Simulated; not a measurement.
A calculation on Ta₂Se (P4/nmm, No. 129) returned lattice constant a 3.366 Å, lattice parameter c 9.999 Å, cohesive energy 6.99 eV/atom.

Q: Which level of theory produced these numbers?
A) PBE-D3(BJ)
B) r²SCAN+rVV10
C) PBE
D) PBEsol

A: B, r²SCAN+rVV10

The others give: PBE 3.390 Å, 10.630 Å, 6.75 eV/atom; PBEsol 3.355 Å, 9.867 Å, 7.46 eV/atom; PBE-D3(BJ) 3.362 Å, 9.646 Å, 7.32 eV/atom.

Unless a cell is named, each level is at its own relaxed cell (PBE 20.35, PBE-D3(BJ) 18.17, PBEsol 18.51, r²SCAN+rVV10 18.89 Å³/atom).

Caveats: for a layered or molecular solid the relaxed cell lies over 5 % above the published volume, where the minimum can be shallow (PBE); the cell comes from a level without a dispersion term, which matters for the spacing of layers, chains or molecules (PBE, PBEsol). The program's density-functional and Hartree–Fock values are scalar-relativistic unless marked +SOC, with PAW data made under PBE.
